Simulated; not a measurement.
Start from Ca in the fcc (Cu type) structure (space group Fm-3m, No. 225; relaxed with 0.1 eV smearing).

```
CELL_PARAMETERS angstrom
      0.00000     2.76325     2.76325
      2.76325     0.00000     2.76325
      2.76325     2.76325     0.00000
ATOMIC_POSITIONS crystal
  Ca 0.00000 0.00000 0.00000
```

Cartesian axes are those of the cell as printed.

Level of theory: PBE, PAW, 420 eV (no spin-orbit coupling).

Modification: a pure shear with ε_xy = ε_yx = 0.0086; the atoms relax in the strained cell.

Question: What happens to the energy relative to the base and stress?

Answer: The energy grows by 0.6 meV/atom; the stress (xx, yy, zz, yz, xz, xy; compression positive) comes out as (0.0, 0.0, 0.0, 0.0, 0.0, -0.3) GPa.

Stability against distortions was not tested.
